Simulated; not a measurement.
The reference is AlFe in the CsCl type structure (space group Pm-3m, No. 221; a = 2.875 Å; ferromagnetic).

Calculations: PBE (PAW, spin-orbit coupling left out).

For the base:

Largest site moment: 0.73 μB
Shortest interatomic distance: 249.0 pm
Density: 5.79 g/cm³

Modification: every Al is replaced by P, then cell and atoms are relaxed.

Tabulated Pauling electronegativity and covalent radius: Al 1.61, 1.21 Å; P 2.19, 1.07 Å.

Task: Predict the new largest site moment.

Result: The largest site moment goes up by 0.08 μB, from 0.73 μB to 0.81 μB.

Task: What happens to the shortest interatomic distance?

Result: The shortest interatomic distance decreases by 8.0 pm to 241.0 pm.

Task: Predict the new density.

Result: The density grows by 0.90 g/cm³, from 5.79 g/cm³ to 6.69 g/cm³.

The magnetic state is the one reached from the starting moments; the real material's order can differ, and small cells can't hold many antiferromagnetic ones. Stability against distortions was not tested. As relaxed here, FeP is a hypothetical phase, not in the database extracts checked.
